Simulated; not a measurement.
A set of cells, compared by their work function (top / bottom face where they differ).

Cell A: a slab of Co (hcp, P6₃/mmc) cut along (0001), 21 atoms, hexagonal cell of 4.99 Å (21.5 Å²), symmetry P3m1 within 0.02 Å, 9.2 Å thick under 16 Å of vacuum, in-plane vectors held at the crystal's; planes from bottom to top: Co4 × 5 | O; added, foreign or displaced atoms, above the top plane: O bound to 3 Co at 1.85 Å; spin state with PBE: parallel moments, net moment 33.3 μB a cell, k-point mesh 11×11×1.
```
CELL_PARAMETERS angstrom
      4.98667     0.00000     0.00000
      2.49334     4.31858     0.00000
      0.00000     0.00000    25.25178
ATOMIC_POSITIONS crystal
  Co 0.00001 0.00001 0.31796
  Co 0.49998 0.00001 0.31796
  Co 0.00001 0.49998 0.31796
  Co 0.50000 0.50000 0.31796
  Co 0.83333 0.33334 0.39558
  Co 0.33334 0.33334 0.39558
  Co 0.83333 0.83333 0.39556
  Co 0.33334 0.83333 0.39558
  Co 0.99951 0.99951 0.47641
  Co 0.50098 0.99951 0.47641
  Co 0.99951 0.50098 0.47641
  Co 0.50000 0.50000 0.47655
  Co 0.83588 0.33206 0.55608
  Co 0.33206 0.33206 0.55608
  Co 0.83333 0.83333 0.55596
  Co 0.33206 0.83588 0.55608
  Co 0.99582 0.99582 0.63698
  Co 0.50835 0.99582 0.63698
  Co 0.99582 0.50835 0.63698
  Co 0.50000 0.50000 0.63116
  O  0.16667 0.16667 0.68131
```

Cell B: a slab of Co (hcp, P6₃/mmc) cut along (0001), 6 atoms, hexagonal cell of 2.49 Å (5.4 Å²), symmetry P3m1 within 0.02 Å, 9.2 Å thick under 16 Å of vacuum, in-plane vectors held at the crystal's; planes from bottom to top: Co × 5 | O; added, foreign or displaced atoms, above the top plane: O bound to 3 Co at 1.78 Å; spin state with PBE: parallel moments, net moment 6.9 μB a cell, k-point mesh 21×21×1.
```
CELL_PARAMETERS angstrom
      2.49334     0.00000     0.00000
      1.24667     2.15929     0.00000
      0.00000     0.00000    25.25178
ATOMIC_POSITIONS crystal
  Co 0.00000 0.00000 0.31713
  Co 0.66667 0.66667 0.39452
  Co 0.00000 0.00000 0.47597
  Co 0.66667 0.66667 0.55456
  Co 0.00000 0.00000 0.64028
  O  0.33333 0.33333 0.68181
```

Plane-wave PAW calculations with the program, its default PAW set, cutoff 420 eV. The structures are at rest with PBE, within the held lattices. Neutral cells; Fermi-Dirac smearing of at most 0.10 eV in the solids, energies taken to zero width. Larger cells are relaxed from a start prepared with the learned potential CHGNet till forces fall under 0.03 eV/Å, which some starts already meet. The structures are the rest points that the relaxations reached, not proven lowest. No Hubbard U is applied. Spin states are those reached from the starting moments, not proven ground states. No correction for cell size. A dispersion term ran beside these levels; it doesn't touch the electrons. Vacuum level less Fermi level; the slabs are metallic.

**Question.** What does PBE give for the work function (top / bottom face where they differ) of each cell (eV)?

**Answer.** 
```tsv
system	PBE
A	5.52 / 4.96
B	6.76 / 4.96
```

With PBE the top face's value of B exceeds that of A by 1.24 eV.
